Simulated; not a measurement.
CaO under load (space group Fm-3m), r2SCAN, rigid bands. Condition of this run: hydrostatic pressure of 8.8 GPa (compression positive) (the target of the relaxation). Band gap 4.16 eV, N_c = 3.69e19 cm⁻³ and N_v = 1.55e20 cm⁻³ at 300 K, conductivity masses of 0.542 mₑ (electrons) and 1.29 mₑ (holes). Take k_BT = 0.02585 eV.

Find the intrinsic carrier density and the intrinsic Fermi level.

n_i = √(N_c N_v) exp(−E_g/2k_BT) = 7.56e19 × exp(−80.46) = 8.6e-16 cm⁻³. The level lies (k_BT/2) ln(N_v/N_c) = 19 meV from mid-gap (positive towards the conduction band). Each 0.1 eV added to the gap lowers n_i by a factor of 6.9.

A film of it is 2 nm thick. Estimate the confinement energies in an infinite well.

ħ²π²/(2m t²) = 0.376 eV·nm²/(m/mₑ × t²) gives 173 meV for electrons and 72.9 meV for holes, so the gap would widen to about 4.41 eV. Finite barriers and nonparabolic bands lower this, and with several valleys or bands the heaviest mass along the normal sets the lowest level, not this average.

What thermal injection velocity √(2k_BT/πm) limits a ballistic channel?

7.31e6 cm/s for electrons and 4.74e6 cm/s for holes, a ratio of √(m_h/m_e) = 1.54, for dilute carriers.

Rigid bands with the computed gap; masses take one relaxation time for all states. Spin-orbit coupling is left out; where it splits the top of the valence band, N_v and the p-type Seebeck coefficient come out somewhat high without it. Geometry: cell and atoms relaxed with PBEsol.
